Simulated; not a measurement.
Starting geometry of a relaxation of a model of amorphous Si26O52 on 4H silicon carbide (0001), as a relaxation without the moments of this run left it. It is a model cell: composition and starting density were chosen by hand.

```
C30O26Si43
1.0
    9.28226     0.00000     0.00000
    0.00000    10.71824     0.00000
    0.00000     0.00000    24.97895
C Si O
60 86 52
Direct
  0.99284   0.16591   0.01030
  0.14981   0.42782   0.00753
  0.99958   0.65376   0.00766
  0.16856   0.91954   0.00992
  0.32660   0.16019   0.00387
  0.49251   0.42712   0.01145
  0.34299   0.66040   0.00823
  0.49027   0.92695   0.01033
  0.66765   0.17016   0.00967
  0.83426   0.42199   0.01644
  0.64915   0.65920   0.00790
  0.82896   0.92053   0.00660
  0.99915   0.99913   0.11146
  0.16554   0.25030   0.10823
  0.00027   0.50026   0.11910
  0.16821   0.74906   0.10752
  0.33235   0.00115   0.11525
  0.49915   0.24932   0.10778
  0.32965   0.49908   0.11295
  0.49954   0.75284   0.11162
  0.66658   0.00012   0.11132
  0.83334   0.24983   0.11344
  0.66656   0.49910   0.11452
  0.83182   0.74873   0.10626
  0.16832   0.08098   0.21322
  0.00324   0.32944   0.21443
  0.16974   0.58208   0.21443
  0.00292   0.83019   0.21124
  0.50363   0.08085   0.21336
  0.33636   0.32916   0.21244
  0.50198   0.58136   0.21318
  0.33527   0.83049   0.21298
  0.83634   0.08051   0.21397
  0.66889   0.32991   0.21357
  0.83510   0.58247   0.21397
  0.67087   0.83114   0.21240
  0.00629   0.99444   0.31530
  0.17300   0.24359   0.31390
  0.00451   0.49431   0.31478
  0.17163   0.74615   0.31383
  0.33909   0.99432   0.31473
  0.50696   0.24416   0.31472
  0.33813   0.49379   0.31358
  0.50664   0.74654   0.31361
  0.67297   0.99509   0.31549
  0.83911   0.24590   0.31617
  0.67285   0.49534   0.31406
  0.84109   0.74616   0.31370
  0.01058   0.16086   0.41710
  0.17292   0.40480   0.41481
  0.01093   0.65795   0.41475
  0.17755   0.90626   0.41929
  0.34227   0.15819   0.41490
  0.50909   0.40992   0.41427
  0.34184   0.65866   0.41249
  0.50936   0.91134   0.41841
  0.68037   0.15860   0.41980
  0.83795   0.41335   0.42073
  0.67814   0.66224   0.41332
  0.84210   0.90692   0.41767
  0.99836   0.99769   0.03594
  0.16250   0.25355   0.02856
  0.99745   0.50055   0.04728
  0.17018   0.74370   0.02761
  0.32874   0.00358   0.04217
  0.49332   0.25355   0.02793
  0.32009   0.49951   0.03744
  0.49578   0.75570   0.03574
  0.66249   0.00242   0.03543
  0.83137   0.25300   0.03833
  0.66261   0.49946   0.04013
  0.82646   0.74329   0.02548
  0.16461   0.08462   0.13703
  0.00163   0.33053   0.13871
  0.16853   0.58560   0.13885
  0.00021   0.83043   0.13390
  0.50135   0.08475   0.13699
  0.33319   0.33091   0.13566
  0.49841   0.58361   0.13695
  0.33186   0.83228   0.13695
  0.83349   0.08205   0.13755
  0.66467   0.33127   0.13733
  0.83126   0.58568   0.13832
  0.66874   0.83280   0.13569
  0.00336   0.99592   0.23857
  0.17041   0.24607   0.23858
  0.00238   0.49722   0.23871
  0.16896   0.74830   0.23838
  0.33618   0.99682   0.23821
  0.50346   0.24625   0.23862
  0.33627   0.49615   0.23783
  0.50368   0.74819   0.23778
  0.67025   0.99689   0.23889
  0.83609   0.24678   0.23957
  0.66951   0.49712   0.23813
  0.83763   0.74847   0.23817
  0.00731   0.16111   0.34085
  0.17119   0.40876   0.33906
  0.00709   0.66117   0.33925
  0.17316   0.91031   0.34145
  0.33945   0.16081   0.33892
  0.50669   0.41150   0.33810
  0.33942   0.66208   0.33763
  0.50654   0.91182   0.34081
  0.67467   0.16072   0.34111
  0.83825   0.41279   0.34182
  0.67454   0.66288   0.33840
  0.84024   0.91064   0.34106
  0.00852   0.99241   0.44398
  0.17867   0.23934   0.44251
  0.01108   0.49292   0.44135
  0.17737   0.73670   0.44163
  0.34284   0.99371   0.44197
  0.50930   0.24325   0.43590
  0.34045   0.49100   0.43468
  0.50805   0.74146   0.43866
  0.67902   0.99021   0.44407
  0.84800   0.24545   0.44373
  0.66706   0.50068   0.44166
  0.84672   0.73896   0.44086
  0.56993   0.58954   0.85180
  0.84517   0.25347   0.57281
  0.37104   0.41803   0.78586
  0.91823   0.38637   0.67011
  0.70722   0.80892   0.81313
  0.77152   0.08588   0.80872
  0.72946   0.98446   0.57377
  0.49402   0.57660   0.96941
  0.27443   0.11559   0.54750
  0.83399   0.09966   0.92867
  0.70617   0.47439   0.61806
  0.38473   0.57497   0.61611
  0.56845   0.77473   0.70073
  0.77207   0.71468   0.56375
  0.02010   0.15303   0.74088
  0.32111   0.05103   0.94094
  0.29127   0.17201   0.82125
  0.08665   0.55248   0.74423
  0.55768   0.67395   0.52490
  0.26242   0.75519   0.70221
  0.18743   0.99994   0.65092
  0.01727   0.52888   0.95364
  0.47999   0.09846   0.63498
  0.19153   0.55690   0.52925
  0.89316   0.60017   0.84288
  0.52723   0.20275   0.74533
  0.16258   0.04352   0.58856
  0.18505   0.70390   0.50743
  0.22104   0.46329   0.76015
  0.98075   0.16794   0.95163
  0.32983   0.63374   0.67180
  0.86115   0.75045   0.83504
  0.34470   0.00877   0.50808
  0.40611   0.11740   0.77684
  0.68702   0.95693   0.82138
  0.43337   0.67811   0.57165
  0.13486   0.17129   0.79070
  0.18161   0.95486   0.95290
  0.96792   0.31443   0.61320
  0.82253   0.10754   0.59033
  0.14209   0.69763   0.74303
  0.84131   0.12730   0.86546
  0.47057   0.53439   0.80420
  0.22886   0.52423   0.59153
  0.01222   0.57196   0.89081
  0.40311   0.17714   0.58559
  0.86578   0.72124   0.50645
  0.96034   0.54096   0.78892
  0.86568   0.44335   0.95977
  0.94822   0.28414   0.71954
  0.68801   0.17095   0.95118
  0.46627   0.95755   0.95269
  0.04007   0.49390   0.50778
  0.17493   0.84993   0.66207
  0.40843   0.81244   0.73064
  0.19675   0.22136   0.50940
  0.57776   0.74045   0.84615
  0.33448   0.31838   0.83417
  0.80938   0.85377   0.59115
  0.70344   0.34252   0.58182
  0.68584   0.98647   0.51026
  0.48279   0.55577   0.90590
  0.08366   0.07940   0.68971
  0.02032   0.50635   0.68681
  0.56863   0.16867   0.68311
  0.73503   0.53416   0.85287
  0.66858   0.19446   0.78403
  0.89678   0.06082   0.76507
  0.52782   0.48959   0.62907
  0.83080   0.95046   0.94812
  0.46654   0.34489   0.74090
  0.58159   0.99162   0.60887
  0.30407   0.09690   0.87866
  0.62515   0.53029   0.50571
  0.33105   0.49062   0.50025
  0.87353   0.25035   0.50884
  0.68986   0.77851   0.74922
  0.35187   0.03163   0.66782
```

Computed with PBE, scalar-relativistic without spin-orbit coupling (plane waves to 420 eV, PAW). Sampling: a 2×1×1 Γ-centred mesh; Fermi-Dirac width 0.01 eV; collinear spin, started from moments on atoms (at the end a net moment of 0.0 μB, with unpaired spins of both signs, a broken-symmetry state; no other order was tried). The cell may change along c alone.

Bonds are counted up to C-C 1.78 Å, C-Si 2.19 Å, C-O 1.70 Å, Si-Si 2.60 Å, Si-O 1.90 Å, O-O 1.58 Å. Two cations that share two anions don't count as bonded, nor two that share one unless they lie closer than C-C 1.63 Å, C-Si 2.00 Å, Si-Si 2.38 Å.

What does the relaxation do?

The energy falls by 0 meV/atom in 7 steps, and the largest force component goes from 1.02 to 0.010 eV/Å. The calculation finished and met its thresholds. The volume changes by -0.0 %, to 2484.4 Å³ (the energy change holds a step of up to some meV/atom where a fresh plane-wave basis is taken at the new cell). Stress components of up to 1.9 GPa stay. Mean coordination at one set of cut-offs (metal atoms count anions alone where O, N, F or Cl are present; crystal and film together): C 4.00 to 4.00, Si 4.05 to 4.05, O 2.00 to 2.00.

How do the atoms move (Å, apart from the cell's own change and a common shift)?


| atom | dx | dy | dz |
|---|---|---|---|
| Si114 | 0.00 | 0.00 | 0.11 |
| Si109 | 0.00 | 0.00 | -0.06 |
| O176 | -0.01 | -0.01 | 0.00 |
| O181 | 0.01 | 0.00 | 0.00 |
| Si105 | 0.00 | 0.00 | 0.01 |
| Si101 | 0.01 | 0.00 | 0.01 |
| O167 | 0.00 | 0.01 | 0.00 |
| Si102 | 0.00 | -0.01 | 0.01 |
| Si117 | 0.00 | 0.01 | 0.00 |
| Si113 | 0.00 | 0.01 | 0.00 |
| Si118 | -0.01 | 0.00 | 0.00 |
| O166 | -0.01 | 0.01 | 0.01 |
| C57 | 0.00 | 0.00 | -0.01 |
| O196 | 0.00 | -0.01 | 0.00 |
| Si110 | 0.01 | 0.00 | 0.00 |
| Si119 | -0.01 | 0.00 | 0.00 |
| O192 | 0.00 | 0.00 | -0.01 |
| C53 | 0.01 | 0.00 | 0.00 |
| Si100 | 0.00 | 0.00 | -0.01 |
| Si108 | 0.00 | 0.00 | -0.01 |
| O153 | -0.01 | 0.00 | 0.00 |
| Si115 | 0.01 | 0.00 | 0.00 |
| O194 | 0.00 | 0.00 | 0.00 |
| Si97 | 0.00 | 0.00 | -0.01 |
| O188 | 0.00 | 0.00 | 0.00 |
| Si129 | 0.00 | 0.00 | 0.00 |
| O179 | 0.00 | 0.00 | 0.00 |
| O183 | 0.00 | 0.00 | 0.00 |
| O162 | 0.00 | 0.00 | 0.00 |
| C54 | 0.00 | 0.00 | 0.00 |
| O157 | 0.00 | 0.00 | 0.00 |
| O147 | 0.00 | 0.00 | 0.00 |
| O185 | 0.00 | 0.00 | 0.00 |
| O195 | 0.00 | 0.00 | 0.00 |
| Si127 | 0.00 | 0.00 | 0.00 |
| O159 | 0.00 | 0.00 | 0.00 |
| Si133 | 0.00 | 0.00 | 0.00 |
| O173 | 0.00 | 0.00 | 0.00 |
| O174 | 0.00 | 0.00 | 0.00 |
| O187 | 0.00 | 0.00 | 0.00 |
| Si112 | 0.00 | 0.00 | 0.00 |
| O180 | 0.00 | 0.00 | 0.00 |
| Si134 | 0.00 | 0.00 | 0.00 |
| Si135 | 0.00 | 0.00 | 0.00 |
| O175 | 0.00 | 0.00 | 0.00 |
| O160 | 0.00 | 0.00 | 0.00 |
| Si90 | 0.00 | 0.00 | 0.00 |
| Si103 | 0.00 | 0.00 | 0.00 |
| Si143 | 0.00 | 0.00 | 0.00 |
| O168 | 0.00 | 0.00 | 0.00 |
| O184 | 0.00 | 0.00 | 0.00 |
| O169 | 0.00 | 0.00 | 0.00 |
| Si111 | 0.00 | 0.00 | 0.00 |
| O148 | 0.00 | 0.00 | 0.00 |
| O182 | 0.00 | 0.00 | 0.00 |
| Si141 | 0.00 | 0.00 | 0.00 |
| O164 | 0.00 | 0.00 | 0.00 |
| O191 | 0.00 | 0.00 | 0.00 |
| C49 | 0.00 | 0.00 | 0.00 |
| O170 | 0.00 | 0.00 | 0.00 |
| O178 | 0.00 | 0.00 | 0.00 |
| O155 | 0.00 | 0.00 | 0.00 |
| Si124 | 0.00 | 0.00 | 0.00 |
| O189 | 0.00 | 0.00 | 0.00 |
| Si98 | 0.00 | 0.00 | 0.00 |
| Si137 | 0.00 | 0.00 | 0.00 |
| O151 | 0.00 | 0.00 | 0.00 |
| Si107 | 0.00 | 0.00 | 0.00 |
| Si85 | 0.00 | 0.00 | 0.00 |
| O193 | 0.00 | 0.00 | 0.00 |
| C38 | 0.00 | 0.00 | 0.00 |
| Si131 | 0.00 | 0.00 | 0.00 |
| Si120 | 0.00 | 0.00 | 0.00 |
| C43 | 0.00 | 0.00 | 0.00 |
| O171 | 0.00 | 0.00 | 0.00 |
| C40 | 0.00 | 0.00 | 0.00 |
| C60 | 0.00 | 0.00 | 0.00 |
| Si122 | 0.00 | 0.00 | 0.00 |
| O197 | 0.00 | 0.00 | 0.00 |
| O165 | 0.00 | 0.00 | 0.00 |
| C42 | 0.00 | 0.00 | 0.00 |
| Si86 | 0.00 | 0.00 | 0.00 |
| Si91 | 0.00 | 0.00 | 0.00 |
| O163 | 0.00 | 0.00 | 0.00 |
| O156 | 0.00 | 0.00 | 0.00 |
| O198 | 0.00 | 0.00 | 0.00 |
| C50 | 0.00 | 0.00 | 0.00 |
| Si142 | 0.00 | 0.00 | 0.00 |
| Si116 | 0.00 | 0.00 | 0.00 |
| Si145 | 0.00 | 0.00 | 0.00 |
| Si123 | 0.00 | 0.00 | 0.00 |
| Si106 | 0.00 | 0.00 | 0.00 |
| Si130 | 0.00 | 0.00 | 0.00 |
| Si95 | 0.00 | 0.00 | 0.00 |
| Si94 | 0.00 | 0.00 | 0.00 |
| C48 | 0.00 | 0.00 | 0.00 |
| C9 | 0.00 | 0.00 | 0.00 |
| O172 | 0.00 | 0.00 | 0.00 |
| O154 | 0.00 | 0.00 | 0.00 |
| Si88 | 0.00 | 0.00 | 0.00 |
| C10 | 0.00 | 0.00 | 0.00 |
| Si125 | 0.00 | 0.00 | 0.00 |
| Si126 | 0.00 | 0.00 | 0.00 |
| O161 | 0.00 | 0.00 | 0.00 |
| Si136 | 0.00 | 0.00 | 0.00 |
| Si138 | 0.00 | 0.00 | 0.00 |
| C47 | 0.00 | 0.00 | 0.00 |
| Si144 | 0.00 | 0.00 | 0.00 |
| C45 | 0.00 | 0.00 | 0.00 |
| O149 | 0.00 | 0.00 | 0.00 |
| C59 | 0.00 | 0.00 | 0.00 |
| Si121 | 0.00 | 0.00 | 0.00 |
| Si104 | 0.00 | 0.00 | 0.00 |
| Si146 | 0.00 | 0.00 | 0.00 |
| Si96 | 0.00 | 0.00 | 0.00 |
| Si128 | 0.00 | 0.00 | 0.00 |
| C46 | 0.00 | 0.00 | 0.00 |
| C52 | 0.00 | 0.00 | 0.00 |
| C8 | 0.00 | 0.00 | 0.00 |
| C41 | 0.00 | 0.00 | 0.00 |
| Si68 | 0.00 | 0.00 | 0.00 |
| C11 | 0.00 | 0.00 | 0.00 |
| O177 | 0.00 | 0.00 | 0.00 |
| Si71 | 0.00 | 0.00 | 0.00 |
| Si99 | 0.00 | 0.00 | 0.00 |
| C56 | 0.00 | 0.00 | 0.00 |
| C5 | 0.00 | 0.00 | 0.00 |
| C51 | 0.00 | 0.00 | 0.00 |
| C25 | 0.00 | 0.00 | 0.00 |
| O190 | 0.00 | 0.00 | 0.00 |
| Si63 | 0.00 | 0.00 | 0.00 |
| C2 | 0.00 | 0.00 | 0.00 |
| Si89 | 0.00 | 0.00 | 0.00 |
| Si70 | 0.00 | 0.00 | 0.00 |
| C3 | 0.00 | 0.00 | 0.00 |
| C37 | 0.00 | 0.00 | 0.00 |
| O152 | 0.00 | 0.00 | 0.00 |
| Si66 | 0.00 | 0.00 | 0.00 |
| C39 | 0.00 | 0.00 | 0.00 |
| C55 | 0.00 | 0.00 | 0.00 |
| Si72 | 0.00 | 0.00 | 0.00 |
| O158 | 0.00 | 0.00 | 0.00 |
| Si93 | 0.00 | 0.00 | 0.00 |
| O150 | 0.00 | 0.00 | 0.00 |
| C33 | 0.00 | 0.00 | 0.00 |
| C13 | 0.00 | 0.00 | 0.00 |
| Si62 | 0.00 | 0.00 | 0.00 |
| Si69 | 0.00 | 0.00 | 0.00 |
| Si65 | 0.00 | 0.00 | 0.00 |
| C30 | 0.00 | 0.00 | 0.00 |
| C28 | 0.00 | 0.00 | 0.00 |
| Si139 | 0.00 | 0.00 | 0.00 |
| Si132 | 0.00 | 0.00 | 0.00 |
| C36 | 0.00 | 0.00 | 0.00 |
| C7 | 0.00 | 0.00 | 0.00 |
| C1 | 0.00 | 0.00 | 0.00 |
| Si92 | 0.00 | 0.00 | 0.00 |
| C20 | 0.00 | 0.00 | 0.00 |
| Si84 | 0.00 | 0.00 | 0.00 |
| Si67 | 0.00 | 0.00 | 0.00 |
| C15 | 0.00 | 0.00 | 0.00 |
| Si140 | 0.00 | 0.00 | 0.00 |
| C26 | 0.00 | 0.00 | 0.00 |
| C6 | 0.00 | 0.00 | 0.00 |
| C12 | 0.00 | 0.00 | 0.00 |
| C32 | 0.00 | 0.00 | 0.00 |
| C58 | 0.00 | 0.00 | 0.00 |
| O186 | 0.00 | 0.00 | 0.00 |
| Si78 | 0.00 | 0.00 | 0.00 |
| Si80 | 0.00 | 0.00 | 0.00 |
| Si73 | 0.00 | 0.00 | 0.00 |
| C18 | 0.00 | 0.00 | 0.00 |
| Si76 | 0.00 | 0.00 | 0.00 |
| C24 | 0.00 | 0.00 | 0.00 |
| C29 | 0.00 | 0.00 | 0.00 |
| C4 | 0.00 | 0.00 | 0.00 |
| Si61 | 0.00 | 0.00 | 0.00 |
| Si81 | 0.00 | 0.00 | 0.00 |
| C27 | 0.00 | 0.00 | 0.00 |
| Si74 | 0.00 | 0.00 | 0.00 |
| C35 | 0.00 | 0.00 | 0.00 |
| C22 | 0.00 | 0.00 | 0.00 |
| Si83 | 0.00 | 0.00 | 0.00 |
| Si87 | 0.00 | 0.00 | 0.00 |
| C23 | 0.00 | 0.00 | 0.00 |
| C44 | 0.00 | 0.00 | 0.00 |
| C17 | 0.00 | 0.00 | 0.00 |
| Si64 | 0.00 | 0.00 | 0.00 |
| Si79 | 0.00 | 0.00 | 0.00 |
| C14 | 0.00 | 0.00 | 0.00 |
| C16 | 0.00 | 0.00 | 0.00 |
| C21 | 0.00 | 0.00 | 0.00 |
| Si77 | 0.00 | 0.00 | 0.00 |
| C19 | 0.00 | 0.00 | 0.00 |
| Si75 | 0.00 | 0.00 | 0.00 |
| C31 | 0.00 | 0.00 | 0.00 |
| Si82 | 0.00 | 0.00 | 0.00 |
| C34 | 0.00 | 0.00 | 0.00 |
